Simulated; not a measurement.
The Bader charge of H in a series of structures.

Cell A: a supercell of 72 sites of SiC (3C, zinc blende, F-43m) with H off the lattice sites (2 C at 1.51 Å and 1 Si at 1.64 Å); an odd number of electrons; spin state with PBE: no moments, k-point mesh 3×3×3.
```xyz
73
Lattice="8.7594 0.0000 0.0000 0.0000 9.2908 0.0000 0.0000 0.0000 9.2908" Properties=species:S:1:pos:R:3 pbc="T T T"
Si    -0.0254     0.0062     0.0456
C      1.0929    -0.0003     1.5617
Si     2.1841     1.5498     1.5624
C      3.2782     1.5486     3.1075
Si     4.3960     0.0146     0.0205
C      5.4750     0.0047     1.5657
Si     6.5648     1.5537     1.5637
C      7.6629     1.5518     3.1075
Si    -0.0007     3.0969     0.0161
C      1.0927     3.0969     1.5588
Si     2.1841     4.6440     1.5624
C      3.2782     4.6453     3.1075
Si     4.3696     3.0969     0.0056
C      5.4635     3.0969     1.5570
Si     6.5648     4.6402     1.5637
C      7.6629     4.6420     3.1075
Si    -0.0254     6.1877     0.0456
C      1.0929     6.1941     1.5617
Si     2.1833     7.7423     1.5687
C      3.2826     7.7423     3.1072
Si     4.3960     6.1792     9.3113
C      5.4750     6.1891     1.5657
Si     6.5588     7.7423     1.5682
C      7.6609     7.7423     3.1075
Si    -0.0066     0.0005     3.1075
C      1.0930    -0.0003     4.6533
Si     2.1841     1.5498     4.6526
C      3.2748     1.5402     6.2061
Si     4.3725     0.0040     3.1075
C      5.4751     0.0047     4.6492
Si     6.5649     1.5537     4.6513
C      7.6610     1.5527     6.2048
Si     0.0001     3.0969     3.1074
C      1.0928     3.0969     4.6562
Si     2.1841     4.6441     4.6526
C      3.2748     4.6537     6.2061
Si     4.3705     3.0969     3.1076
C      5.4636     3.0969     4.6581
Si     6.5649     4.6402     4.6513
C      7.6610     4.6411     6.2048
Si    -0.0066     6.1933     3.1075
C      1.0930     6.1941     4.6533
Si     2.1833     7.7423     4.6457
C      3.3164     7.7423     6.1740
Si     4.3725     6.1899     3.1075
C      5.4751     6.1891     4.6492
Si     6.5589     7.7423     4.6469
C      7.6506     7.7423     6.1954
Si    -0.0252     0.0059     6.1697
C      1.0643    -0.0778     7.7529
Si     2.1943     1.5451     7.7531
C      3.2749     1.5402     0.0091
Si     4.3961     0.0147     6.1943
C      5.4740     0.0028     7.7529
Si     6.5665     1.5517     7.7528
C      7.6608     1.5529     0.0102
Si    -0.0006     3.0969     6.1989
C      1.0885     3.0969     7.7530
Si     2.1943     4.6488     7.7531
C      3.2749     4.6536     0.0091
Si     4.3695     3.0969     6.2095
C      5.4687     3.0969     7.7529
Si     6.5665     4.6422     7.7528
C      7.6608     4.6410     0.0102
Si    -0.0252     6.1879     6.1697
C      1.0643     6.2716     7.7529
Si     2.3715     7.7423     7.7521
C      3.3161     7.7423     0.0400
Si     4.3961     6.1791     6.1943
C      5.4740     6.1911     7.7529
Si     6.5606     7.7423     7.7528
C      7.6505     7.7423     0.0197
H      0.7287     7.7423     7.7575
```

Cell B: a supercell of 72 sites of SiC (3C, zinc blende, F-43m) with H off the lattice sites (1 C at 1.12 Å); an odd number of electrons; spin state with PBE: no moments, k-point mesh 3×3×3.
```xyz
73
Lattice="8.7594 0.0000 0.0000 0.0000 9.2908 0.0000 0.0000 0.0000 9.2908" Properties=species:S:1:pos:R:3 pbc="T T T"
Si    -0.1272     0.0150    -0.0896
C      1.1299     0.0112     1.5112
Si     2.2208     1.6013     1.5597
C      3.2882     1.5412     3.1014
Si     4.3774    -0.0105    -0.0008
C      5.4679    -0.0124     1.5457
Si     6.5513     1.5420     1.5445
C      7.6737     1.5235     3.0723
Si    -0.0028     3.0999    -0.0096
C      1.0862     3.0951     1.5448
Si     2.1922     4.6294     1.5454
C      3.2807     4.6318     3.0958
Si     4.3773     3.0891    -0.0086
C      5.4673     3.0879     1.5439
Si     6.5672     4.6323     1.5454
C      7.6583     4.6264     3.0945
Si    -0.0028     6.1836    -0.0080
C      1.0851     6.1750     1.5523
Si     2.2552     7.6238     1.6057
C      3.3025     7.7221     3.1265
Si     4.3792     6.1720     9.2854
C      5.4683     6.1781     1.5458
Si     6.5523     7.7254     1.5444
C      7.6607     7.7199     3.0812
Si    -0.0269    -0.0359     3.0963
C      1.0942    -0.0175     4.6134
Si     2.1836     1.5404     4.6408
C      3.2747     1.5340     6.1890
Si     4.3831    -0.0071     3.0982
C      5.4721    -0.0140     4.6421
Si     6.5693     1.5311     4.6353
C      7.6599     1.5357     6.1827
Si    -0.0022     3.0848     3.0950
C      1.0888     3.0826     4.6404
Si     2.1833     4.6301     4.6431
C      3.2783     4.6322     6.1874
Si     4.3827     3.0904     3.0971
C      5.4767     3.0806     4.6393
Si     6.5697     4.6282     4.6464
C      7.6611     4.6316     6.1919
Si    -0.0077     6.1683     3.1024
C      1.0888     6.1781     4.6441
Si     2.1828     7.7203     4.6558
C      3.2774     7.7306     6.1981
Si     4.3912     6.1649     3.1040
C      5.4767     6.1768     4.6467
Si     6.5638     7.7273     4.6414
C      7.6591     7.7282     6.1855
Si    -0.0129    -0.0140     6.1691
C      1.0762    -0.0095     7.7347
Si     2.1802     1.5457     7.7337
C      3.2780     1.5382    -0.0043
Si     4.3702    -0.0113     6.1891
C      5.4636    -0.0113     7.7375
Si     6.5464     1.5460     7.7176
C      7.6321     1.5671    -0.0126
Si    -0.0050     3.0857     6.1878
C      1.0874     3.0869     7.7368
Si     2.1846     4.6321     7.7359
C      3.2782     4.6325    -0.0054
Si     4.3717     3.0851     6.1843
C      5.4642     3.0911     7.7321
Si     6.5660     4.6349     7.7360
C      7.6599     4.6410    -0.0027
Si    -0.0069     6.1778     6.1904
C      1.0876     6.1800     7.7392
Si     2.1783     7.7188     7.7357
C      3.2749     7.7259     0.0112
Si     4.3725     6.1777     6.1901
C      5.4666     6.1807     7.7372
Si     6.5519     7.7274     7.7245
C      7.6455     7.7276    -0.0061
H      1.5896     8.9946     0.5324
```

Plane-wave PAW calculations with the program, its default PAW set, cutoff 420 eV. The structures are at rest with PBE, within the held lattices. Neutral cells, both started with zero moments, so that a spin-polarised state of the odd electron was not tried; Fermi-Dirac smearing of at most 0.05 eV in the solids, energies taken to zero width. Larger cells are relaxed from a start prepared with the learned potential CHGNet, on a coarser mesh till forces fall under 0.03 eV/Å, which some starts already meet. The structures are the rest points that the relaxations reached, not proven lowest. Cell A keeps a mirror plane, with H on it equally far from two C atoms, so it may be a saddle point rather than a stable site. Values are for these cell sizes. A dispersion term ran beside these levels; it doesn't touch the electrons. Electrons of density maxima off the nuclei are shared among the atoms. Mean over the atoms, with the range where they differ; positive means electrons lost.

**Question.** Predict the Bader charge of H (e) of each cell with PBE.

**Answer.** 
| cell | PBE |
|---|---|
| A | 0.16 |
| B | 0.11 |

With PBE the value of A exceeds that of B by 0.05 e.
